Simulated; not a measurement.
Consider MoS2 in the 2H-MoS2 type structure (space group P6_3/mmc, No. 194; a = 3.173 Å, c = 12.437 Å; layered, stacked along the Cartesian z axis).

The other end (x = 1) is MoSe2 (space group P6_3/mmc, No. 194; layered, stacked along the Cartesian z axis): 20.64 Å³/atom, gap 0.98 eV.

Computed with r2SCAN+rVV10 (plane waves to 500 eV, PAW, no spin-orbit coupling).

Before the change:

The band gap comes out as 1.01 eV.

One thing is altered: a fraction x = 0.625 of the S sites is given to Se, ordered in a cell of 12 atoms (starting symmetry P3m1) and fully relaxed.

Tabulated Pauling electronegativity and covalent radius: S 2.58, 1.05 Å; Se 2.55, 1.20 Å.

Starting cell:

```xyz
12
Lattice="-1.6322 -2.8271 0.0000 -1.6322 2.8271 0.0000 0.0000 0.0000 -25.5899" Properties=species:S:1:pos:R:3 pbc="T T T"
Mo    -1.6322    -0.9424   -22.3911
Mo    -1.6322    -0.9424    -9.5962
Mo    -1.6322     0.9424   -15.9937
Mo    -1.6322     0.9424    -3.1987
S     -1.6322    -0.9424   -17.5942
Se    -1.6322    -0.9424    -4.7993
Se    -1.6322     0.9424   -23.9917
Se    -1.6322     0.9424   -11.1968
S     -1.6322     0.9424   -20.7906
Se    -1.6322     0.9424    -7.9956
S     -1.6322    -0.9424   -14.3931
Se    -1.6322    -0.9424    -1.5982
```

Q: What happens to the band gap?

A: The band gap falls by 0.40 eV to 0.61 eV.

Q: Predict the new gap character.

A: The gap character (in this cell's own zone, which can be folded) comes out as indirect, Γ → K.

Each cell is one ordered arrangement of few atoms, which overstates ordering effects compared with a random alloy. Whether these cells are dynamically stable was not tested. Labels are those of the standard path for the cell's own space group.

The program is a quantum-chemistry and plane-wave code.
